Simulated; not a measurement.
**SnSe2: biaxial strain +2.00 %, plane normal [001], relaxed out of plane**

Take SnSe2 in the CdI2 type structure (space group P-3m1, No. 164; a = 3.7936 Å, c = 5.7438 Å; layered, stacked along the Cartesian z axis) as the base. Axes: x lies along a and z along c of the hexagonal cell.

It is then changed as follows: tensile biaxial strain of 2.00 % in the plane normal to [001], as in epitaxy on a mismatched substrate; the out-of-plane cell vector and the atoms relax.

Computed with plane-wave PAW DFT at the PBEsol-D3(BJ) level (unnamed code 420 eV), no spin-orbit coupling. Γ-centred 10×10×6 mesh, Fermi–Dirac width 0.05 eV.

| quantity | base | changed | shift |
|---|---|---|---|
| space group | P-3m1 (No. 164) | P-3m1 (No. 164) | – |
| shortest interatomic distance | 2.704 Å | 2.725 Å | +0.021 Å |
| pressure (mean of the normal stresses, compression positive) | 0.0 GPa | -1.2 GPa | -1.2 GPa |
| band gap | zero | zero | – |
| out-of-plane strain (rough) | – | -3.14 % | – |
| mean in-plane stress (compression positive) (rough) | – | -1.8 GPa | – |

Final structure (turned so that z lies along the plane normal):

```xyz
3
Lattice="3.8695 0.0000 0.0000 1.9348 3.3511 0.0000 0.0000 0.0000 5.5636" Properties=species:S:1:pos:R:3 pbc="T T T"
Sn     0.0000     0.0000     0.0000
Se     1.9348     1.1170     1.5606
Se     3.8695     2.2341     4.0030
```

The mesh was chosen for an insulator and is coarse for the gapless case. Without a gap, meshes like the base's 10×10×6 leave anisotropic stresses uncertain by several tenths of a GPa, and small strain energies with them. Whether these cells are dynamically stable was not tested. The final runs are not spin-polarised. Gaps under 0.05 eV, about the width of the smearing, are given as zero. Real SnSe2 is a semiconductor: the zero gap is a miss of this level of theory. The base cell was relaxed at the same level, which makes c clearly shorter than measured.
